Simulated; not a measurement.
## A computed series for HgTe: response to strain

Base system: HgTe in the zinc blende structure (space group F-43m, No. 216; a = 6.5728 Å). Axes: x, y, z lie along the cube axes.

Strains are applied to the cell and any free atomic positions relax.

Calculations: r2SCAN (PAW, no spin-orbit coupling).

Candidates:
(a) uniaxial strain ε_zz = +1.00 %
(b) uniaxial strain ε_zz = +2.00 %
(c) uniaxial strain ε_zz = +1.50 %

Notes on the quantities. energy relative to the base: free energy F.

### Question
Order them by energy relative to the base, lowest first.

### Answer
(a) uniaxial strain ε_zz = +1.00 % (+0.6 meV/atom), (c) uniaxial strain ε_zz = +1.50 % (+1.2 meV/atom), (b) uniaxial strain ε_zz = +2.00 % (+2.2 meV/atom)

Whether these cells are dynamically stable was not tested. The final runs are not spin-polarised.
